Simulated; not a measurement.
**O on the (100) surface of germanium (p(2x2) alternately buckled dimers; a constructed slab, bottom: dihydride, held), one in a cell of 66 Å², started at the site 'top Ge #2'**

These are PBE (plane waves to 420 eV, PAW) values and carry that method's errors.

Model: 41-atom slab, 11.3 Å thick at the start with caps and adatoms under the adsorbate (thin: gaps and levels are the slab's own), 3x3x1 mesh, Fermi-Dirac 0.01 eV, dipole correction, 24 atoms held, the rest relaxed; start symmetry kept, larger cells not searched; spin-polarised, no spin-orbit, no U, no dispersion correction. The starting moment vanished. At the end it is bonded to 2 Ge. In PBE it is, or lies within 0.03 eV of, the lowest of the starts that converged.

The energy of the end state, in which the adsorbate broke or entered a bond of the host, against ½ O2(g) comes out as -227 kJ/mol. The change of the step from the bottom to the top vacuum level, against the clean slab is 0.12 eV and the energy released by relaxation is 2.10 eV. The height of the binding atom over the mean of the host atoms within 0.3 Å of the top one is 16.7 pm and the magnetic moment of the cell comes out as 0.00 μB. The largest move of a host atom comes out as 0.53 Å. The caution is the clean host was not checked against rearrangement in a larger or rattled cell and the note is in the relaxation the adsorbate left its starting site by 0.9 Å. The cost is roughly 110 core-minutes.

A negative adsorption energy means that the adsorbate is more stable on the surface than in its reference.
